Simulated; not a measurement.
For fluorite HgF2, r²SCAN (plane waves, PAW) gives:

| Quantity | Value |
|---|---|
| lattice parameter a | 5.547 Å |
| bulk modulus B0 | 106 GPa |
| cohesive energy | 2.35 eV/atom |
| band gap at the measured cell | 1.50 eV |

Question: What does Hartree–Fock (plane waves, PAW) give for the same quantities?

Answer: 
- lattice constant a: 5.613 Å (goes up by 1.2 %)
- bulk modulus: 95.0 GPa (drops by 10 %)
- cohesive energy: 1.29 eV/atom (shrinks by 1.06 eV/atom)
- band gap at the measured cell: 12.76 eV (goes up by 11.26 eV)

Changes are worked out from the printed values.

Unless a cell is named, each level is at its own relaxed cell (r²SCAN 14.22, Hartree–Fock 14.73 Å³/atom).

Levels without +SOC leave out spin–orbit coupling, which shifts energies and cells of such heavy elements.

Levels without +SOC have no spin–orbit coupling; where heavier elements are present it shifts gaps, mostly down, and can invert bands. Density-functional gaps are differences of (generalised) Kohn–Sham levels.

The program's density-functional and Hartree–Fock values are scalar-relativistic unless marked +SOC, with PAW data made under PBE.
